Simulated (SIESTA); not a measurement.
## Short convergence ladders for a (001) slab of Te (cut from a parent of space group no. 152; 6 atoms in the cell)

```
Te
1.0
    4.43770     0.00000     0.00000
   -2.21885     3.84316     0.00000
    0.00000     0.00000    23.83392
Te
6
Direct
  0.00000   0.26300   0.37622
  0.73700   0.73700   0.45874
  0.26300   0.00000   0.29370
  0.00000   0.26300   0.62378
  0.73700   0.73700   0.70630
  0.26300   0.00000   0.54126
```

Base method: LDA PW92, numerical atomic orbitals DZP, PseudoDojo LDA standard norm-conserving potentials (rewritten from UPF to PSML) run with SIESTA.

Base settings: XC.functional = LDA; XC.authors = PW92; potentials = PseudoDojo LDA standard; PAO.BasisSize = DZP; PAO.EnergyShift = 0.005 Ry; MeshCutoff = 300 Ry; kgrid.MonkhorstPack = 3 3 1; OccupationFunction = FD; ElectronicTemperature = 232.09 K; MaxSCFIterations = 150.

**The vacuum**

The mesh stays at the base's, so the ladder's end is converged at best in this setting alone.

Only quantities that move along the ladder and can be compared are tabulated; forces are left out, as grid noise moves with the cell.

```tsv
vacuum between outermost atoms (Å)	free energy less the last step's (meV/atom)	gap on the mesh (eV)
3.0	-120.42	0.183
5.0	-7.94	0.008
7.0	0.00	0.018
14.0	0.00	0.018
30.0	0.00	0.018
```

Smallest vacuum between outermost atoms (Å) that holds the free energy within 0.5 meV/atom of the last step, with all finer ones: 7.0; the step before is off by 7.9 meV/atom.

Smallest vacuum between outermost atoms (Å) that holds the gap on the mesh within 0.02 eV of the last step, with all finer ones: 5.0; the step before is off by 0.17 eV.

**The k-point mesh**

Only quantities that move along the ladder and can be compared are tabulated.

```tsv
kgrid.MonkhorstPack	free energy less the last step's (meV/atom)	largest difference of a force vector from the last step's (eV/Å)
2 2 1	92.92	0.528
3 3 1	-6.55	0.153
5 5 1	-1.45	0.037
7 7 1	0.38	0.011
22 22 1	0.00	0.000
```

Coarsest kgrid.MonkhorstPack that holds the forces within 0.02 eV/Å: not settled: the last two steps still differ by 0.011 eV/Å, over half the tolerance, so the ladder does not show it.

Coarsest kgrid.MonkhorstPack that holds the free energy within 1 meV/atom of the last step, with all finer ones: 7 7 1; the step before is off by 1.5 meV/atom.

On the base run: the starting cell has typed, rounded lattice constants, without a prior relaxation at this level. The slab is cut from that crystal, and its faces are unrelaxed. Its lattice was rescaled by up to half a per cent. Spin-orbit coupling is off. Spin polarisation is off, though cut faces can carry moments; a gap of a slab can lie between surface states. Values carry the incompleteness of an atom-centred basis. In the base run, forces exceed 1 eV/Å.
